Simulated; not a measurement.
Adsorption energy and surface dipole of F on monolayer 1H WS2, one in a 3x3 cell, started at the site 'hollow S-S-S', worked from the runs' numbers; total energies count from the potentials' own zero.

Host crystal: monolayer 1H WS2, with a band gap (PBE, scalar-relativistic without spin-orbit coupling).

Level of theory: RPBE, at the PBE geometry (plane waves to 420 eV, PAW).

Slab: 28 atoms; k 2x2x1, smearing 0.01 eV, dipole-corrected; single point; on the structure that PBE left under its start's symmetry; spin-polarised, ending with about 1.0 μB a cell; orders that need a larger cell were not tried, no spin-orbit, no U, no dispersion correction. At the end it is bonded to S. In PBE it is, or lies within 0.03 eV of, the lowest of the starts that converged; the order may differ at this level.

```tsv
quantity	value
slab with the adsorbate	-110707.630 eV
clean slab, same cell and mesh	-109899.553 eV
reference, ½ F2(g)	-807.793 eV
area of the cell	79.19 Å²
change of the step from the bottom to the top vacuum level	0.644 eV
```

Task: What is the adsorption energy against this reference?

Result: E(slab + adsorbate) − E(slab) − E(reference) = -0.28 eV, so in this state the adsorbate is more stable than in the reference, at a coverage of 1.26 a nm².

Task: What dipole does adsorption add to the slab along the outward normal (Helmholtz relation, ε₀ = 0.005526 e/(V·Å))?

Result: p = −ε₀·A·ΔV = -0.282 e·Å = -1.35 D; its negative end points to the vacuum, which raises the vacuum level.
